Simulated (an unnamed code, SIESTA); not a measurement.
One structure in several programs: CuAu (P1, 2 atoms in the cell)

Self-consistent single point.

```yaml
crystal:
  lattice:
    - [2.85070, 0.00000, 0.00000]
    - [0.00000, 2.85070, 0.00000]
    - [0.00000, 0.00000, 3.58161]
  atoms:
    - { symbol: Cu, position: [0.49451, 0.49531, 0.50347] }
    - { symbol: Au, position: [0.00549, 0.00469, 0.99653] }
```

Shared settings, as the unnamed code writes them: kpoints.mp_grid.grid = 9 9 7; magnetization.spin_orbit = true; scf.occupations.method = fermi_dirac; scf.occupations.width = 0.1 eV. Potentials and cutoffs stand in the table.

| code | model | pressure (GPa) | largest force (eV/Å) | cutoff |
|---|---|---|---|---|
| SIESTA | GGA PBE with spin-orbit coupling, numerical atomic orbitals DZP, PseudoDojo PBE fully relativistic norm-conserving potentials (rewritten from UPF to PSML) | – | 0.238 | grid 400 Ry |
| unnamed code | PBE with spin-orbit coupling, PAW files | 3.29 (without Pulay correction) | 0.241 | 420 eV |

Size of the force on each atom (eV/Å): Sizes of forces hide their directions.

```json
[
 {"code": "SIESTA", "Cu1": "0.232", "Au2": "0.238"},
 {"code": "unnamed code", "Cu1": "0.241", "Au2": "0.241"}
]
```

A dash marks a value that a program does not give, or that is left out as unsure.

SIESTA uses small atom-centred bases, whose incompleteness enters pressures, forces and empty levels differently from a plane-wave cutoff.

The starting cell comes from a database of computed structures (which also holds hypothetical and non-ambient phases and stackings), without a prior relaxation at this level. Its atoms were displaced at random from the sites of space group no. 123.

Keys are those of the unnamed code.
